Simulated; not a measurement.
LaB6: Li interstitial (started 1.80 Å from the nearest host atom), symmetric start

Base system: a 14-atom supercell of LaB6 (space group Pm-3m, No. 221; a = 4.155 Å) at its relaxed geometry.

The change: a neutral Li interstitial (started 1.80 Å from the nearest host atom), symmetric start, atoms relaxed at fixed cell.

Level of theory: PBE, no SOC. k-mesh 8×8×8 (Γ-centred); smearing 0.05 eV (Fermi–Dirac).

| quantity | base | changed | shift |
|---|---|---|---|
| pressure | 0.0 GPa | 8.3 GPa | +8.3 GPa |
| largest displacement of a host atom from its site in the perfect cell | – | 0.36 Å | – |
| final site of the added atom | – | 8 B at 2.24 Å | – |

Final structure:

```yaml
crystal:
  lattice:
    - [4.15497, -4.15497, 0.00000]
    - [0.00000, 4.15497, -4.15497]
    - [0.00000, 4.15497, 4.15497]
  atoms:
    - { symbol: La, position: [0.00555, 0.95698, 0.96253] }
    - { symbol: La, position: [0.00555, 0.54302, 0.54856] }
    - { symbol: B, position: [0.20624, 0.09950, 0.60674] }
    - { symbol: B, position: [0.20624, 0.60118, 0.10505] }
    - { symbol: B, position: [0.80487, 0.40050, 0.90438] }
    - { symbol: B, position: [0.80488, 0.89882, 0.40606] }
    - { symbol: B, position: [0.50724, 0.40050, 0.60674] }
    - { symbol: B, position: [0.50387, 0.89882, 0.10505] }
    - { symbol: B, position: [0.50388, 0.09950, 0.90438] }
    - { symbol: B, position: [0.50724, 0.60118, 0.40606] }
    - { symbol: B, position: [0.50555, 0.09850, 0.60405] }
    - { symbol: B, position: [0.50556, 0.59850, 0.10406] }
    - { symbol: B, position: [0.50555, 0.40150, 0.90705] }
    - { symbol: B, position: [0.50556, 0.90150, 0.40705] }
    - { symbol: Li, position: [0.00557, 0.25000, 0.25557] }
```

In so small a cell the defect repeats every few ångströms: this is an ordered compound, not a dilute defect. The starting cell had the symmetry Imm2, and the Li relaxed onto the more symmetric midpoint between two La atoms (I4/mmm). No start without symmetry was compared, so it may sit on a saddle. All final runs are without spin polarisation. An odd electron count without spin: LiLa2B12 and LaB6. The defect cell is not spin-polarised.
